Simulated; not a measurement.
# A computed series for Mg2Sn: pressure series

Take Mg₂Sn (space group Fm-3m, No. 225; a = 6.762 Å) as the base.

Cell and atoms are relaxed at each pressure.

Computed with r2SCAN/PAW, scalar-relativistic without spin-orbit coupling.

```csv
P (GPa),V (Å³/atom)
-2.00,27.033
-1.00,26.359
1.80,24.841
4.20,23.831
9.00,22.273
18.00,20.259
```

A third-order Birch–Murnaghan fit to these points gives V₀ = 25.76 Å³/atom, B₀ = 46 GPa and B₀′ = 4.0. At pressure 18 GPa the volume is 78.6 % of V₀.

Between the base and pressure 4.2 GPa the gap moves from 0.20 eV to 0.34 eV, a mean slope of 33 meV/GPa.

Load acts through the strain it causes; cell and atoms are relaxed under it. Stability against distortions was not tested. Competing high-pressure phases were not computed.
